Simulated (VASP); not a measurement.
## HgSe: energy against strain

HgSe (zinc blende, F-43m, 28.982 Å³/atom and stress up to 0.04 GPa in the relaxed cell, cube axes along x, y and z) under a strain ε along a cube axis (axis z), the other axes held. PBEsol in VASP (plane waves, PAW), 480 eV, 10×10×10 Γ-centred mesh, Methfessel-Paxton smearing 0.10 eV; ions are relaxed, or left where forces stay under 0.02 eV/Å, within the symmetry of each cell.

Here s stands for strain and y for E less E0.

```
strain (%)  E less E0 (meV/atom)
----------  --------------------
-3.00                          ?
-1.50                       1.47
-1.00                       0.69
-0.50                       0.20
0.00                        0.00
0.50                        0.07
1.00                        0.42
1.50                        1.04
```

Question: Using a parabola, estimate the missing y at s = -3.00 from the other rows, showing the fit.

Answer: Least squares gives y = -0.003 - 0.1400·s + 0.5590·s². Residuals (row less fit): 0.005, -0.006, -0.007, 0.003, 0.003, 0.004, -0.005; standard error 0.006 (degrees of freedom: 4). Twice the quadratic coefficient over the volume, 2 × 0.5590 meV × 10⁴ × 0.1602 / 28.982 Å³, is the elastic constant C11 = 61.8 ± 0.3 GPa (± standard error of the fit, which holds the terms cut off). At the withheld row, y = -0.003 - 0.1400 × (-3.0) + 0.5590 × (-3.0)² = 5.448 meV/atom. The calculation gives 5.53 meV/atom, 0.082 meV/atom above the prediction (1.5 % of the range of y in the table). The row lies outside the fitted rows, so this is an extrapolation. From the scatter of the fitted rows alone, a prediction at this place has a standard error of 0.025 meV/atom, so the miss is 3.3 times that.

A polynomial of degree 3 through the 12 other runs of the series gives 5.53 there, so most of the miss is curvature that the fit leaves out. This level leaves no gap over 0.05 eV at strain -1.50, -1.00, -0.50, 0.00, 0.50, 1.00, 1.50 %. Spin-orbit coupling is left out, which can shift these values for the heavy elements here. Rows are the converged runs of the series near zero and its far end, less any whose ions stayed unrelaxed beside relaxed ones; series whose fitted rows scatter by over a few per cent of the range, as at a crossing or softening among them, aren't shown in this form. Most that stay on the fit to the last digits aren't either.
